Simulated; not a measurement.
AlB2-type AlB2 was calculated with PBE-D3(BJ) (PAW).

Settings: plane-wave cutoff 520 eV, 24×24×18 k mesh (along the axes of the cell as run), Fermi–Dirac smearing 0.05 eV, scalar-relativistic PAW data made under PBE.

Shape and atoms are relaxed at each volume.

Pressure at four volumes; x = ln(V/8.320 Å³). One pressure is withheld.

```csv
V (Å³/atom),x,P (GPa)
7.987,-0.0408,8.33
8.320,0.0000,0.00
8.487,0.0199,-3.61
8.653,0.0392,?
```

**Question.** Pass a parabola P(x) through the three rows shown, estimate the bulk modulus and its pressure derivative near zero pressure, and predict the withheld pressure.

**Answer.** Slopes between the rows: (0.00 − (8.33))/(0.0000 − (-0.0408)) = -204.17 and (-3.61 − (0.00))/(0.0199 − (0.0000)) = -181.41 GPa. Their difference over the span 0.0607 is c = 22.76/0.0607 = 375.0 GPa, so P(x) = 8.33 + (-204.17)(x − (-0.0408)) + 375.0 (x − (-0.0408))(x − (0.0000)). At the middle row B = −dP/dx = −[-204.17 + 375.0 × 0.0408] = 188.9 GPa, and B′ = dB/dP = 2c/B = 4.0. At x = 0.0392 the parabola gives -6.83 GPa; the run gives -6.87 GPa. The Birch–Murnaghan fit to the energies at all volumes has B0 = 189 GPa and B′ = 3.8.

Measured, for comparison: bulk modulus 170 ± 1 GPa (300 K, not corrected to a static lattice, Al-deficient sample, Al0.89B2; as tabulated in Loa et al. (2002), arXiv:cond-mat/0206051). Computed (rounded) less measured: bulk modulus +11 %.

Note: the bulk modulus comes from volumes at which shape and atoms were relaxed.
